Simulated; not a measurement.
The parent structure is TaN in the rock salt structure (space group Fm-3m, No. 225; a = 4.375 Å; relaxed with 0.1 eV smearing). Axes: x, y, z lie along the cube axes.

All numbers come from plane-wave PAW DFT at the PBEsol level (unnamed code 420 eV), no spin-orbit coupling, earlier PAW set.

Strains are applied to the cell and any free atomic positions relax; under biaxial strain the out-of-plane vector relaxes too.

One change was made to it. Results:

The shortest interatomic distance falls by 0.056 Å (2.187 Å → 2.131 Å); the energy increases by 19 meV/atom.

Problem. Name the change that was made.
(A) biaxial strain +1.61 %, plane normal [110], relaxed out of plane
(B) tensor shear ε_xz = +2.32 %
(C) uniaxial strain ε_zz = −2.58 %
(D) uniaxial strain ε_yy = −1.22 %

Solution. C, uniaxial strain ε_zz = −2.58 %. For comparison, the energy relative to the base in the other runs: biaxial strain +1.61 %, plane normal [110], relaxed out of plane gives +8.9 meV/atom; tensor shear ε_xz = +2.32 % gives +5.0 meV/atom; uniaxial strain ε_yy = −1.22 % gives +4.1 meV/atom.

A biaxial case was relaxed in a doubled cell and then solved in the primitive one. No phonon test of stability was made. All final runs are without spin polarisation. This is not the structure that TaN has at room temperature and ambient pressure.
